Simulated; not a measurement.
Seebeck coefficient (μV/K, mean over directions) of n-type MgTe (P6_3mc) against carrier density, r2SCAN with spin-orbit coupling, rigid bands. Computed gap 2.91 eV; densities at which minority carriers matter at this gap, or further valleys turn the trend, are left out. Conductivity mass 0.20 mₑ (harmonic mean over directions), N_c = 2.3e18 cm⁻³ at 300 K.

```json
[
 {"electron density": "1e16 cm⁻³", "300 K": "-678", "500 K": "-748"},
 {"electron density": "1e17 cm⁻³", "300 K": "-480", "500 K": "-550"},
 {"electron density": "1e18 cm⁻³", "300 K": "[?]", "500 K": "-353"},
 {"electron density": "3e18 cm⁻³", "300 K": "-197", "500 K": "-262"},
 {"electron density": "1e19 cm⁻³", "300 K": "[?]", "500 K": "[?]"},
 {"electron density": "3e19 cm⁻³", "300 K": "-62", "500 K": "-107"},
 {"electron density": "1e20 cm⁻³", "300 K": "-52", "500 K": "-99"}
]
```

Task: What belongs in the gaps?

Result: 
- 1e18 cm⁻³, 300 K: -285
- 1e19 cm⁻³, 300 K: -115
- 1e19 cm⁻³, 500 K: -170

Rigid bands with a gap fixed in temperature, one relaxation time for all states, no polarons or phonon drag, and whether or not such doping can be reached.
